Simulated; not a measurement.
**PBE against r2SCAN: NbN, 2 GPa uniaxial tension along x**

Take NbN in the rock salt structure (space group Fm-3m, No. 225; a = 4.422 Å; relaxed with 0.1 eV smearing) as the base. Axes: x, y, z lie along the cube axes.

(Cell as relaxed with PBE.)

Levels (PAW): PBE (420 eV, without spin-orbit coupling); r2SCAN (500 eV, no SOC).

Each level relaxes its own structure.

| base | PBE | r2SCAN |
|---|---|---|
| volume per atom | 10.81 Å³ | 10.73 Å³ |
| lattice parameter a | 4.422 Å | 4.412 Å |
| band gap | zero | zero |

It is then changed as follows: 2 GPa uniaxial tension along x, with the cell and atoms free to relax against it.

| quantity | PBE | r2SCAN |
|---|---|---|
| band gap | zero | zero |
| shortest interatomic distance | 2.210 Å | 2.205 Å |

PBE's shortest interatomic distance lies 0.005 Å above r2SCAN's (0.2 %); the two agree on the band gap. Neither level is exact; r2SCAN is the comparison here, not a measurement.

Only the symmetry that the load breaks is released, and stability is untested.
